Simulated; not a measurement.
A structure of hcp Mg (0 0 1) on litharge SnO (0 0 1) (film strained to the substrate, started from cuts of the bulks and a machine-learned relaxation; slabs O12Sn18 and Mg20, which can lie off the formulas) off equilibrium:

```
CELL_PARAMETERS angstrom
      8.64916     0.00000     0.00754
     -1.72983     5.18949    -0.00043
      2.18523    -1.43576    25.32515
ATOMIC_POSITIONS crystal
  O  0.29474 0.21068 0.18697
  O  0.62818 0.88036 0.18838
  O  0.96142 0.54640 0.18874
  O  0.29555 0.71111 0.18670
  O  0.62787 0.38047 0.18962
  O  0.96180 0.04635 0.18792
  Sn 0.13823 0.36407 0.14117
  Sn 0.47096 0.03149 0.14150
  Sn 0.80381 0.70398 0.14339
  Sn 0.53882 0.41378 0.04579
  Sn 0.82490 0.22164 0.04383
  Sn 0.12338 0.68046 0.04183
  O  0.25105 0.27331 0.41167
  O  0.58436 0.93989 0.40880
  O  0.91797 0.60717 0.41045
  O  0.25021 0.77280 0.41148
  O  0.58419 0.44020 0.40999
  O  0.91795 0.10674 0.40922
  Sn 0.09464 0.42767 0.36476
  Sn 0.42515 0.09291 0.36453
  Sn 0.76071 0.76231 0.36389
  Sn 0.45088 0.55748 0.23382
  Sn 0.78606 0.22735 0.23443
  Sn 0.12048 0.89133 0.23352
  Sn 0.00339 0.30764 0.55577
  Sn 0.43451 0.04517 0.55381
  Sn 0.71326 0.83798 0.55545
  Sn 0.40807 0.61733 0.45691
  Sn 0.74158 0.28849 0.45489
  Sn 0.07529 0.95080 0.45717
  Mg 0.27219 0.22756 0.64496
  Mg 0.48038 0.81152 0.65111
  Mg 0.88614 0.02011 0.65364
  Mg 0.08814 0.63766 0.64894
  Mg 0.68954 0.40135 0.63214
  Mg 0.06523 0.29956 0.75065
  Mg 0.26118 0.89497 0.74935
  Mg 0.66286 0.09875 0.74978
  Mg 0.85937 0.68727 0.74925
  Mg 0.47100 0.48907 0.74606
  Mg 0.25297 0.27529 0.84805
  Mg 0.44153 0.86155 0.84891
  Mg 0.84088 0.05588 0.84908
  Mg 0.03981 0.67075 0.85062
  Mg 0.64368 0.46831 0.85427
  Mg 0.02581 0.34474 0.94428
  Mg 0.22911 0.97295 0.94901
  Mg 0.62307 0.13510 0.94842
  Mg 0.82568 0.73829 0.96780
  Mg 0.40793 0.56354 0.95708
```

Computed with PBE (plane waves to 420 eV, PAW). Spin–orbit coupling is left out; the runs are not spin-polarised. Its k-point mesh 3×5×1, Fermi–Dirac width 0.05 eV.

What forces act on the atoms (eV/Å, in the order given), and what is the pressure?


| atom | Fx | Fy | Fz |
|---|---|---|---|
| O1 | 0.049 | -0.004 | 0.112 |
| O2 | -0.075 | 0.046 | 0.183 |
| O3 | 0.139 | -0.066 | 0.005 |
| O4 | -0.047 | -0.051 | 0.111 |
| O5 | -0.051 | -0.112 | -0.003 |
| O6 | 0.053 | 0.089 | 0.196 |
| Sn7 | -0.025 | -0.067 | 0.160 |
| Sn8 | 0.072 | -0.030 | 0.078 |
| Sn9 | -0.009 | -0.025 | -0.313 |
| Sn10 | -0.325 | 0.200 | 0.038 |
| Sn11 | 0.103 | -0.553 | 0.010 |
| Sn12 | 0.056 | 0.303 | -0.028 |
| O13 | -0.062 | -0.076 | -0.122 |
| O14 | -0.015 | -0.104 | 0.043 |
| O15 | 0.010 | 0.067 | -0.182 |
| O16 | 0.060 | 0.000 | -0.128 |
| O17 | -0.047 | 0.046 | -0.178 |
| O18 | 0.078 | -0.080 | 0.039 |
| Sn19 | -0.002 | -0.015 | -0.026 |
| Sn20 | 0.010 | -0.002 | -0.015 |
| Sn21 | -0.005 | -0.021 | -0.064 |
| Sn22 | 0.031 | 0.001 | 0.018 |
| Sn23 | -0.002 | -0.004 | 0.038 |
| Sn24 | -0.023 | -0.015 | 0.022 |
| Sn25 | 0.062 | 0.301 | -0.032 |
| Sn26 | -0.259 | 0.227 | -0.110 |
| Sn27 | 0.115 | -0.518 | 0.040 |
| Sn28 | 0.056 | -0.040 | -0.091 |
| Sn29 | -0.002 | 0.012 | 0.318 |
| Sn30 | 0.015 | -0.066 | -0.198 |
| Mg31 | -0.056 | 0.007 | 0.044 |
| Mg32 | 0.027 | 0.041 | 0.035 |
| Mg33 | -0.060 | -0.046 | 0.072 |
| Mg34 | 0.090 | 0.086 | 0.024 |
| Mg35 | 0.000 | 0.135 | 0.031 |
| Mg36 | 0.019 | -0.030 | -0.002 |
| Mg37 | 0.017 | 0.014 | 0.020 |
| Mg38 | 0.004 | -0.004 | 0.017 |
| Mg39 | -0.013 | 0.010 | -0.039 |
| Mg40 | -0.049 | 0.041 | 0.020 |
| Mg41 | -0.071 | -0.058 | 0.038 |
| Mg42 | 0.074 | 0.022 | 0.040 |
| Mg43 | 0.008 | 0.063 | -0.010 |
| Mg44 | -0.045 | 0.023 | 0.018 |
| Mg45 | 0.013 | 0.058 | -0.046 |
| Mg46 | 0.059 | 0.000 | -0.074 |
| Mg47 | 0.138 | 0.101 | 0.020 |
| Mg48 | -0.026 | -0.021 | -0.042 |
| Mg49 | -0.001 | 0.108 | 0.020 |
| Mg50 | -0.088 | 0.010 | -0.106 |

Pressure: 0.11 GPa.
